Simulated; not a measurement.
# A self-consistent single point of CrO2 (P4_2/mnm, 6 atoms in the cell) with the unnamed code

Computed with PBE, PAW files (plane waves; the unnamed code).

This input was run:

Unnamed-code input:
```yaml
crystal:
  lattice:
    - [4.45151800, 0.00000000, 0.00000000]
    - [0.00000000, 4.45151800, 0.00000000]
    - [0.00000000, 0.00000000, 2.94186300]
  atoms:
    - { symbol: Cr, position: [0.00000000, 0.00000000, 0.50000000], spin: 3.0 }
    - { symbol: Cr, position: [0.50000000, 0.50000000, 0.00000000], spin: 3.0 }
    - { symbol: O, position: [0.19726000, 0.19726000, 0.00000000] }
    - { symbol: O, position: [0.80274000, 0.80274000, 0.00000000] }
    - { symbol: O, position: [0.30274000, 0.69726000, 0.50000000] }
    - { symbol: O, position: [0.69726000, 0.30274000, 0.50000000] }
basis:
  ecutwfc: 30.9 Ry
kpoints:
  mp_grid: { grid: [5, 5, 7] }
hamiltonian:
  xc: pbe
  pseudopotentials: { paw: { folder: ./paw }, kind: paw }
magnetization:
  spin_polarized: true
scf:
  occupations: { method: fermi_dirac, width: 0.0073 Ry }
output:
  forces: true
  eigenvalues: true
  stress: true
```

Log, with long lists cut:

```
WARN dft: RAYON_NUM_THREADS=1 ignored (pool sized by the plan → 1); use --threads N
Pseudopotentials: kind: paw
Pseudopotential: Cr, paw, valence charge 14
Pseudopotential: O, paw, valence charge 6
Crystal: 6 atoms, lattice volume = 58.296 Å³
Basis set: ecut = 420.4159175005146 eV, 1161 PW (Γ), exchange–correlation on 60×60×40 points (8 copies of the dense FFT grid, shifted against one another)
Bands: 35, of which v1, the nominal top of the filled ones, is band 26 counted from 1 (25 counted from 0)
Symmetry: 16 space group operations
Space group: P42/mnm (ITA 136), of the structure as read, at distance tolerance 3.9e-5 Å
Magnetic group: BNS 136.495 (UNI 1155), of the structure as read, at distance tolerance 3.9e-5 Å
k-points: 24 of 175
Initial density: superposition of atomic densities (chi_scale 0.1, normalization cell, long waves kept (reshape's long-wave potential 0.00 eV rms))
Starting moments: Σ|m| = 6 μB on 2 of 6 sites
Initial wavefunctions: pseudopotential atomic-orbital guess
Eigensolver: davidson
Functional: x = pbe(κ = 0.804, μ = 0.2195149727645171), c = pbe(β = 0.06672455060314922)
SCF iter   1: F=—  HF=-9026.888093 eV  |F-HF|=—  |Δ(HF+E_count)|=         —  Δρ=5.67e-2 (↑5.67e-2 ↓3.75e-2)  dr2=2.25e0  dr2_m=6.13e-1  M=4.000 μB ∫|m|=4.495 μB  β_m=0.30  ethr=3.10e-3  ⟨swp⟩=4.8  Hψ=5365  notcnv=0
Mixer restart at iter 1: flushing history
all-band conjugate gradients solve this SCF's bands
preconditioner: auto → Kerker (q_TF=auto, 2.677 Å⁻¹)
spin=Collinear: Kerker preconditioning applied to the charge; magnetization (m = ρ↑ − ρ↓) channel mixes plain (no charge-response kernel on spin).
SCF iter   2: F=—  HF=-9026.832462 eV  |F-HF|=—  |Δ(HF+E_count)|=   5.56e-2  Δρ=3.67e-2 (↑3.67e-2 ↓2.60e-2)  dr2=8.43e-1  dr2_m=2.80e-1  M=4.000 μB ∫|m|=4.565 μB  β_m=0.55  ethr=3.10e-3  ⟨swp⟩=2.0  Hψ=2411  notcnv=0  defer=24
SCF iter   3: F=—  HF=-9026.822151 eV  |F-HF|=—  |Δ(HF+E_count)|=   1.03e-2  Δρ=8.58e-3 (↑8.58e-3 ↓7.92e-3)  dr2=8.12e-2  dr2_m=9.40e-3  M=4.000 μB ∫|m|=4.645 μB  β_m=0.65  ethr=1.62e-3  ⟨swp⟩=2.5  Hψ=2910  notcnv=0  defer=24
SCF iter   4: F=—  HF=-9026.815099 eV  |F-HF|=—  |Δ(HF+E_count)|=         —  Δρ=2.43e-3 (↑2.40e-3 ↓2.43e-3)  dr2=5.71e-3  dr2_m=1.33e-3  M=4.000 μB ∫|m|=4.680 μB  β_m=0.65  ethr=1.56e-4  ⟨swp⟩=2.6  Hψ=3220  notcnv=0  defer=24
Mixer restart at iter 4: flushing history
SCF iter   5: F=—  HF=-9026.826263 eV  |F-HF|=—  |Δ(HF+E_count)|=   1.12e-2  Δρ=2.03e-3 (↑2.03e-3 ↓1.19e-3)  dr2=4.34e-3  dr2_m=3.33e-4  M=4.000 μB ∫|m|=4.690 μB  β_m=0.83  ethr=1.10e-5  ⟨swp⟩=1.6  Hψ=2085  notcnv=0  defer=24
SCF iter   6: F=—  HF=-9026.832423 eV  |F-HF|=—  |Δ(HF+E_count)|=   6.16e-3  Δρ=7.55e-4 (↑7.55e-4 ↓6.59e-4)  dr2=1.94e-3  dr2_m=8.13e-6  M=4.000 μB ∫|m|=4.689 μB  β_m=0.91  ethr=8.34e-6  ⟨swp⟩=2.0  Hψ=2735  notcnv=0  defer=24
SCF iter   7: F=—  HF=-9026.832875 eV  |F-HF|=—  |Δ(HF+E_count)|=   4.52e-4  Δρ=3.52e-4 (↑3.52e-4 ↓3.22e-4)  dr2=4.76e-4  dr2_m=8.32e-7  M=4.000 μB ∫|m|=4.688 μB  β_m=0.96  ethr=3.73e-6  ⟨swp⟩=2.3  Hψ=2298  notcnv=0  defer=24
SCF iter   8: F=—  HF=-9026.832921 eV  |F-HF|=—  |Δ(HF+E_count)|=   4.65e-5  Δρ=4.73e-4 (↑4.73e-4 ↓2.45e-4)  dr2=2.60e-4  dr2_m=7.67e-6  M=4.000 μB ∫|m|=4.683 μB  β_m=0.98  ethr=9.16e-7  ⟨swp⟩=2.1  Hψ=2781  notcnv=0  defer=24
SCF iter   9: F=—  HF=-9026.832959 eV  |F-HF|=—  |Δ(HF+E_count)|=   3.80e-5  Δρ=1.41e-4 (↑1.41e-4 ↓1.19e-4)  dr2=3.17e-5  dr2_m=1.48e-7  M=4.000 μB ∫|m|=4.684 μB  β_m=0.91  ethr=4.99e-7  ⟨swp⟩=2.5  Hψ=2920  notcnv=0  defer=24
SCF iter  10: F=—  HF=-9026.833285 eV  |F-HF|=—  |Δ(HF+E_count)|=   3.26e-4  Δρ=2.24e-5 (↑2.24e-5 ↓1.66e-5)  dr2=8.10e-7  dr2_m=1.73e-8  M=4.000 μB ∫|m|=4.684 μB  β_m=0.96  ethr=6.09e-8  ⟨swp⟩=2.1  Hψ=2502  notcnv=0  defer=24
SCF iter  11: F=—  HF=-9026.833285 eV  |F-HF|=—  |Δ(HF+E_count)|=   4.00e-7  Δρ=4.21e-6 (↑4.21e-6 ↓3.56e-6)  dr2=3.05e-8  dr2_m=5.48e-10  M=4.000 μB ∫|m|=4.684 μB  β_m=0.98  ethr=1.56e-9  ⟨swp⟩=2.0  Hψ=2400  notcnv=0  defer=24
SCF iter  12: F=-9026.833285 eV  HF=-9026.833285 eV  |F-HF|=9.67e-9  |Δ(HF+E_count)|=   3.83e-8  Δρ=2.64e-6 (↑2.64e-6 ↓1.80e-6)  dr2=1.18e-8  dr2_m=1.23e-10  M=4.000 μB ∫|m|=4.684 μB  ethr=5.86e-11  ⟨swp⟩=4.3  Hψ=5236  notcnv=0
SCF 1 converged in 12 iterations: F = -9026.833285 eV  dr2 = 1.18e-8
SCF converged after 12 iterations
Magnetization: 3.9999 μB (27.9999 up, 24.0001 down)
Absolute magnetization: 4.6842 μB (∫|ρ↑−ρ↓|, with the PAW one-centre terms)
Spin contamination: 0.1231 ħ² per cell (⟨S²⟩ above its minimum at these occupations)
Per-site moments (μB) at R_I (Å): [(1.7532628379439974, 0.7861707672873269), (1.7532628379439956, 0.7861707672873269), (-0.07261568982621382, 0.7861707672873269), (-0.07261568982621368, 0.7861707672873269), (-0.0726156898262139, 0.7861707672873269), [...]
Free energy (F): -9026.833285 eV
Harris-Foulkes:  -9026.833285 eV  (|F-HF|=9.67e-9)
Internal energy: -9026.777826 eV  (E = F + TS)
E sigma→0 (E₀):  -9026.805556 eV
Entropy (-TS):   -0.055459 eV (-9.243 meV/atom)
Fermi energy:    10.359219 eV
--- Per-component energies (eV) ---
  E_band       = -522.756973
  E_kinetic    = 1265.578372
  E_local      = -4299.101434  (includes V_loc(G=0)·N_el)
  E_nonlocal   = 293.474466
  E_hartree    = 1787.956773
  E_xc         = -514.670966
  E_vxc        = -655.744184  (∫ρ·V_xc dr)
  E_paw        = -3082.987527  (= ΣΔE_a)
  E_vpaw       = -702.878610  (= ΣTr[D̂ρ^β])
  E_aug_tail   = 0.005513  (compensation charges beyond the density's cutoff)
  E_ewald      = -4477.033023
  E_smearing   = -0.055459  (= −TS)
  E_closure    = -0.000000  (closes the sum)
  Σ components = -9026.833285   (vs F -9026.833285, Δ=0.00e0)
--- Forces (eV/Å), atoms counted from 1 ---
  atom   1  Cr     0.00000000    -0.00000000     0.00000000
  atom   2  Cr     0.00000000     0.00000000     0.00000000
  atom   3  O     -0.09187727    -0.09187727     0.00000000
  atom   4  O      0.09187727     0.09187727     0.00000000
  atom   5  O      0.09187727    -0.09187727     0.00000000
  atom   6  O     -0.09187727     0.09187727     0.00000000
  max |Σ_I F_I| component: 1.39e-17 eV/Å
--- Stress (GPa, compression-positive) ---
       -1.939920       0.000000       0.000000
        0.000000      -1.939920       0.000000
        0.000000       0.000000      -4.127115
  P = ⅓ Tr σ = -2.6690 GPa (-26.690 kbar)
  The stress holds the Pulay correction. Without it, at fixed plane waves, as pw.x and ABINIT print it: P = -3.1837 GPa
--- Band table (eV; the first three rows and the last of 48) ---
  k-point 0 ↑: bands = ["-63.1210", "-63.1163", "-34.4948", "-34.4948", "-34.3852", "-34.3852", "-34.3233", "-34.3091", "-9.2708", "-7.6212", "-7.2008", "-7.2008", "2.8635", "3.5351", "4.0658", "5.1325", "5.1325", "6.5743", "6.5743", "6.9534", [...]
  k-point 1 ↑: bands = ["-63.1185", "-63.1143", "-34.4918", "-34.4918", "-34.3814", "-34.3814", "-34.3504", "-34.3377", "-9.0869", "-7.5665", "-7.2421", "-7.2421", "3.1263", "3.7101", "4.2950", "4.9531", "4.9531", "6.2970", "6.9331", "6.9331", [...]
  k-point 2 ↑: bands = ["-63.1129", "-63.1099", "-34.4852", "-34.4852", "-34.4105", "-34.4020", "-34.3728", "-34.3728", "-8.6074", "-7.4965", "-7.3358", "-7.3358", "3.7761", "4.0995", "4.8618", "4.8618", "4.9593", "5.2736", "6.2624", "7.2117", [...]
  k-point 23 ↓: bands = ["-60.8337", "-60.8336", "-32.4579", "-32.4576", "-32.1090", "-32.1073", "-32.0895", "-32.0882", "-7.7974", "-7.7337", "-7.6199", "-7.5966", "4.1323", "4.3381", "4.4383", "4.5038", "5.6830", "5.8848", "6.5585", "6.6106", [...]
```

The run converged in 12 iterations.

The starting cell comes from a database of computed structures (which also holds hypothetical and non-ambient phases and stackings), without a prior relaxation at this level. Its lattice was rescaled by a random factor within 2.5 % of one. The magnetic order is the one reached from the typed start; others were not searched systematically. The unnamed code's pressure includes its estimate of the finite-basis (Pulay) stress. Without the estimate this run gives -3.18 GPa.
